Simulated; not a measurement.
**wurtzite AlN: the defect V_Al+V_N**

Level of theory: PBE, PAW (plane waves to 420 eV). The supercell holds 192 host sites (4×2×3 repeats of a cell of 8 atoms), with a 2×2×1 shifted k-point sampling for the final energies. Sites at the start: the Al site; N 1.91 Å away, along c. Charged cells carry a point-charge image correction with potential alignment at far atoms. Dielectric constants: PBE linear response of the host. Host gap at this level: 4.03 eV. Finite-size and sampling errors can reach tenths of an eV here. The semilocal functional narrows the gap, so deep levels can fall outside it. Spin–orbit coupling is left out. Each state is the lowest found from its start.

Formation energies E_f are given with the Fermi level at the valence-band maximum. Chemical conditions: Al-rich (Δμ(Al) = 0.00 eV, Δμ(N) = -2.74 eV; only phases computed here count, gases as isolated molecules at 0 K); N-rich (Δμ(Al) = -2.74 eV, Δμ(N) = 0.00 eV; only phases computed here count, gases as isolated molecules at 0 K). Reference phases: Al: fcc Al, N: N2 molecule in a box.

The name describes the start.

Charges with a result: +1, 0, −1. Others weren't obtained, and one of them could lie lower, also by skipping a charge.

```
charge         moment (μB)  largest move off a lattice site (Å)  image correction with alignment (eV)  E_f, Al-rich (eV)  E_f, N-rich (eV)  above the lowest spin state (eV)
------  ------------------  -----------------------------------  ------------------------------------  -----------------  ----------------  --------------------------------
+1                     3.0                                 0.18                                  0.03               7.01              7.01                              0.00
+1                     3.0                                 0.18                                  0.03               7.01              7.01                              0.00
0†      not spin-polarised                                 0.33                                  0.06               7.90              7.90                              0.00
0                      2.0                                 0.19                                  0.00               7.95              7.95                              0.05
−1                     1.0                                 0.17                                  0.31               9.10              9.10                              0.00
−1                     1.0                                 0.17                                  0.31               9.10              9.10                              0.00
```

† Not settled in this cell, so no level is given: charge 0: a correction for the charge's moments that the other states lack.

Starting moments that weren't kept: charge +1 began with 1 μB and ended with 3.0; charge −1 began with 3 μB and ended with 1.0.

Flagged in the runs: a host whose relaxation on this sampling wasn't shown to rest.

All states together cost around 2.8 core-hours (rough).
